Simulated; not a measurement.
Start from ZrO$_{2}$ in the fluorite structure (space group Fm-3m, No. 225; a = 5.0893 Å).

The other end (x = 1) is HfO₂ in the fluorite structure (space group Fm-3m, No. 225): 10.79 Å³/atom, gap 4.30 eV; this end may not be an ambient phase.

Computed with r2SCAN (plane waves to 500 eV, PAW, scalar-relativistic without spin-orbit coupling).

Hf replaces a fraction x of Zr; each row is one arrangement (x, atoms in the cell, starting space group or random), fully relaxed.

One change was made to it. Results:

```json
[
 {"quantity": "mean first-shell distances", "base": "–", "after": "Zr–O 2.202 Å (end compound 2.204 Å), Hf–O 2.192 Å (end compound 2.190 Å)"},
 {"quantity": "band gap", "base": "3.89 eV", "after": "4.02 eV"}
]
```

Task: Which change produced these results?
A) x(Hf) = 0.75, 12 atoms, Pm-3m
B) x(Hf) = 0.5, 12 atoms, I4_1/amd
C) x(Hf) = 0.5, 12 atoms, P4/nmm
D) x(Hf) = 0.333, 9 atoms, I4/mmm

Result: B, x(Hf) = 0.5, 12 atoms, I4_1/amd. For comparison, the band gap in the other runs: x(Hf) = 0.5, 12 atoms, P4/nmm gives 3.98 eV; x(Hf) = 0.75, 12 atoms, Pm-3m gives 3.93 eV; x(Hf) = 0.333, 9 atoms, I4/mmm gives 3.92 eV.

These are small ordered cells, not random alloys; other orderings at the same x differ. With Hf present, leaving out spin-orbit coupling can change the band edges. No phonon test of stability was made. This is not the structure that ZrO2 has at room temperature and ambient pressure. This is not the structure that HfO2 has at room temperature and ambient pressure.

The program is a first-principles code.
